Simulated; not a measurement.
Troubleshooting the program: a failed run on the (001) slab of MgF2 (cut from a parent of space group no. 136; 18 atoms in the cell). The aim is a self-consistent single point with DFT, revPBE, plane waves, PAW files made with PBE.

Cell that was meant: a = 4.5690 Å, b = 4.5690 Å, c = 21.6194 Å, α = 90.00°, β = 90.00°, γ = 90.00°.

Part of the input:

```yaml
# MgF2
crystal:
  lattice:
    - [2.417836, 0.000000, 0.000000]
    - [0.000000, 2.417836, 0.000000]
    - [0.000000, 0.000000, 11.440494]
  atoms:
    - { symbol: Mg, position: [0.500000, 0.500000, 0.323783] }
    - { symbol: Mg, position: [0.000000, 0.000000, 0.394271] }
```

Output, abridged:

```
SCF iter   1: F=—  HF=-20670.255807 eV  |F-HF|=—  |Δ(HF+E_count)|=         —  Δρ=8.80e-1  dr2=2.18e2  ethr=3.10e-3  p=0.000 e·Å  D=9.42e-7 V/Å  ΔV_dip=-0.00 eV  dr2_dipole=3.26e-9  V_vac-E_F(+/−)=16.94/16.94 eV  ⟨swp⟩=58.0  Hψ=8225  notcnv=0  defer=18
all-band conjugate gradients solve this SCF's bands
efield: sawtooth ramp at fractional position 0.9500 (placed from the atoms, in the widest stretch of the axis that holds none …
   [... lines left out ...]
WARN: efield: at this solve's end the planar-averaged density reaches 9.01e-3 e/Å³ inside the ramp window [0.8626, 0.1374] (bound 1e-5 e/Å³) …
Error: refused after 18 iterations: one_centre_occupation = 5.22e0 (threshold 2.00e0); read on the Mg atom at site 3 (counted from 0), in its partial waves of l = 2. The loop had accepted its state. The figure is how many electrons the atom's PAW partial-wave expansion lays in one spin orbital inside its sphere. Of a state that the partial waves describe, at an atom whose sphere does not reach far into another's, it is at most what a level can hold: about one, and more with the corrected tetrahedra; the threshold leaves room over one. Most likely the run has filled a ghost state, a level that the dataset's projectors bind and the atom lacks (a dataset that is sound under one [...]
```

Problem. Find the mistake and give the fix.

Solution. The fault is this: lattice multiplied by the bohr radius once too often. 1 bohr is 0.529 Å, so a mix-up scales every length by 1.89 or 0.529 and the volume by 6.75 or 0.148. To fix it, give the lengths in the unit that the key or card expects. The run ended without a result after 18 iterations.

The sound input it was made from differs as follows (other fixes are possible):
```diff
-    - [2.417836, 0.000000, 0.000000]
-    - [0.000000, 2.417836, 0.000000]
-    - [0.000000, 0.000000, 11.440494]
+    - [4.569048, 0.000000, 0.000000]
+    - [0.000000, 4.569048, 0.000000]
+    - [0.000000, 0.000000, 21.619400]
```

With that input, the run converged in 9 iterations: free energy E − TS (on the zero of these files) -21299.7930 eV; top of the valence band (on the code's own zero) -2.53 eV; gap on the k-point mesh 5.08 eV; largest force (vector length) 1.499 eV/Å (DFT, revPBE, plane waves, PAW files made with PBE).

On the sound input: the starting cell comes from a database of computed structures (which also holds hypothetical and non-ambient phases and stackings), without a prior relaxation at this level. The slab is cut from that crystal, and its faces are unrelaxed. Its lattice was rescaled in the plane by a random factor within 2.5 % of one. Spin polarisation is off, though cut faces can carry moments; a gap of a slab can lie between surface states. Forces in this geometry exceed 1 eV/Å.
